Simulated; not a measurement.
The reference is TiSi$_{2}$ (space group Cmcm, No. 63; a = 3.5461 Å, b = 13.5634 Å, c = 3.5798 Å). Axes: x, y, z lie along a, b, c of the conventional cell.

(Cell as relaxed with PBE.)

Levels (PAW): PBE (420 eV, no spin-orbit coupling); r2SCAN (500 eV, scalar-relativistic without spin-orbit coupling).

Each level relaxes its own structure.

| base | PBE | r2SCAN |
|---|---|---|
| volume per atom | 14.35 Å³ | 14.16 Å³ |
| band gap | zero | zero |

One thing is altered: strain tensor (xx, yy, zz, yz, xz, xy) = (+0.81, −0.36, −2.02, −1.18, +0.90, −0.59) %; the atoms relax in the strained cell.

| quantity | PBE | r2SCAN |
|---|---|---|
| shortest interatomic distance | 237.0 pm | 234.8 pm |
| energy relative to the base (free energy F) | +11 meV/atom | +12 meV/atom |
| pressure (mean of the normal stresses, compression positive) | 2.7 GPa | 2.8 GPa |
| band gap | zero | zero |

PBE's shortest interatomic distance lies 2.2 pm above r2SCAN's (0.9 %); PBE's energy relative to the base lies 0.8 meV/atom below r2SCAN's; the two agree on the band gap. Neither level is exact; r2SCAN is the comparison here, not a measurement.

Without a gap, meshes like the base's 14×14×13 leave anisotropic stresses uncertain by several tenths of a GPa, and small strain energies with them. Stability against distortions was not tested. All final runs are without spin polarisation.
